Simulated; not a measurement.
SiC (zinc blende, 3C), cut as sphere centred on a ring, 82 atoms under an ending of 48 hydrogen atoms, 1.18 nm across, dimers on {100} faces

The numbers are results of PBE (plane waves to 420 eV, PAW), not measurements.

k-points: zone centre alone; occupations: Fermi-Dirac, 0.020 eV; spin polarisation not allowed. Spin-orbit coupling is left out.

 The relaxation kept the symmetry of its start, so a lower minimum of less symmetry isn't excluded.

Levels round the gap, from the highest filled one. The participation number counts the atoms that a level spreads over, the last column its weight on the outer atoms and the ending.

| level | E (eV) | participation number | weight |
|---|---|---|---|
| filled, level 181 | -0.70 | 48 | 0.40 |
| filled, level 182 | -0.53 | 46 | 0.44 |
| filled, level 183 | -0.53 | 46 | 0.44 |
| filled, level 184 | -0.26 | 40 | 0.75 |
| filled, level 185 | -0.26 | 40 | 0.75 |
| filled, level 186 | -0.14 | 35 | 0.85 |
| filled, level 187 | 0.00 | 37 | 0.83 |
| filled, level 188 | 0.00 | 37 | 0.83 |
| empty, level 189 | 3.08 | 75 | 0.66 |
| empty, level 190 | 3.10 | 77 | 0.48 |
| empty, level 191 | 3.10 | 77 | 0.48 |
| empty, level 192 | 3.41 | 88 | 0.71 |
| empty, level 193 | 3.47 | 75 | 0.76 |
| empty, level 194 | 3.47 | 75 | 0.76 |
| empty, level 195 | 3.60 | 93 | 0.74 |
| empty, level 196 | 3.60 | 93 | 0.74 |
